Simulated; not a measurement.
Partial pair distribution functions of a relaxed model of amorphous silicon nitride (Si$_{36}$N$_{48}$), broadened by 0.06 Å; density 2.87 g/cm³. These are PBE, scalar-relativistic without spin-orbit coupling (plane waves to 420 eV, PAW) values and carry that method's errors.

The cell was made by melting and quenching with the CHGNet potential and then relaxed with DFT. N atoms were pushed apart under 1.9 Å during the dynamics, to hinder bonds among them. The hot cell started wider than the set density and was brought back towards it in steps. It is the lowest in DFT energy of 2 quenches. It is a model cell: composition and starting density were chosen by hand, and all elements were melted together. No dispersion term was used. Its density started from a set value of 2.87 and ended at 2.87 g/cm³. The quench (nominally 600 K/ps over its main leg) was far faster than any real one, so the model tends to hold more defects than a real film. Values belong to this one cell and scatter from quench to quench. The volume was held where the preparation left it, at a PBE pressure of -1.4 GPa (tension). Stress components on the final sampling reach 3.6 GPa.

| r (Å) | g Si-N | g Si-Si | g N-N |
|---|---|---|---|
| 1.45 | 0.00 | 0.00 | 0.00 |
| 1.55 | 0.29 | 0.00 | 0.00 |
| 1.65 | 4.59 | 0.00 | 0.00 |
| 1.75 | 9.85 | 0.00 | 0.00 |
| 1.85 | 4.73 | 0.00 | 0.00 |
| 1.95 | 1.27 | 0.00 | 0.00 |
| 2.05 | 0.26 | 0.00 | 0.00 |
| 2.15 | 0.01 | 0.04 | 0.00 |
| 2.25 | 0.00 | 0.20 | 0.01 |
| 2.35 | 0.00 | 0.43 | 0.21 |
| 2.45 | 0.00 | 0.82 | 0.70 |
| 2.55 | 0.04 | 0.92 | 1.21 |
| 2.65 | 0.10 | 0.94 | 1.85 |
| 2.75 | 0.15 | 1.19 | 3.04 |
| 2.85 | 0.23 | 1.77 | 3.49 |
| 2.95 | 0.28 | 2.29 | 2.81 |
| 3.05 | 0.47 | 2.08 | 2.01 |
| 3.15 | 0.59 | 2.23 | 1.39 |
| 3.25 | 0.77 | 2.11 | 1.01 |
| 3.35 | 0.93 | 2.04 | 0.80 |
| 3.45 | 1.03 | 0.79 | 0.47 |
| 3.55 | 1.21 | 0.46 | 0.39 |
| 3.65 | 1.34 | 0.21 | 0.42 |
| 3.75 | 1.23 | 0.13 | 0.59 |
| 3.85 | 1.25 | 0.34 | 0.48 |
| 3.95 | 1.38 | 0.33 | 0.24 |
| 4.05 | 1.50 | 0.35 | 0.34 |
| 4.15 | 1.56 | 0.62 | 0.57 |
| 4.25 | 1.69 | 0.86 | 0.59 |
| 4.35 | 1.63 | 0.88 | 0.50 |
| 4.45 | 1.42 | 1.16 | 0.82 |
| 4.55 | 1.19 | 1.06 | 0.98 |
| 4.65 | 0.98 | 1.09 | 1.19 |
| 4.75 | 0.80 | 1.22 | 1.36 |
| 4.85 | 0.57 | 1.48 | 1.42 |
| 4.95 | 0.55 | 1.42 | 1.52 |

Within 2.16 Å each Si has 4.06 N neighbours on average.
